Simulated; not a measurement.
Consider ZrSe₂ in the CdI2 type structure (space group P-3m1, No. 164; a = 3.7351 Å, c = 6.0315 Å; layered, stacked along the Cartesian z axis). Axes: x lies along a and z along c of the hexagonal cell.

Level of theory: PBE-D3(BJ) (plane waves to 420 eV, PAW, spin-orbit coupling left out).

Base values:

- Pressure = 0.0 GPa
- Shortest interatomic distance = 2.684 Å
- Smallest direct gap = 0.95 eV

It is then changed as follows: uniaxial strain ε_xx = +2.50 %, all other strain components held at zero, atoms relaxed at fixed cell.

Problem. What happens to the energy relative to the base?

Solution. The energy grows by 5.0 meV/atom.

Problem. Estimate the effect on the pressure.

Solution. The pressure (mean of the normal stresses, compression positive) goes from zero to -1.1 GPa.

Problem. Estimate the effect on the shortest interatomic distance.

Solution. The shortest interatomic distance stays essentially unchanged (2.684 Å against 2.682 Å).

Problem. Estimate the effect on the valence-band top at Γ.

Solution. The valence-band top at Γ (three highest levels, from the VBM) comes out as 0.00, -0.12, -0.27 eV.

Problem. What does the calculation give for the smallest direct gap after the change?

Solution. The smallest direct gap falls by 0.13 eV to 0.82 eV.

Stability against distortions was not tested. All final runs are without spin polarisation. Gaps under 0.05 eV, about the width of the smearing, are given as zero. The zero or small gap of ZrSe2 can change with the level of theory.

The program is a first-principles code.
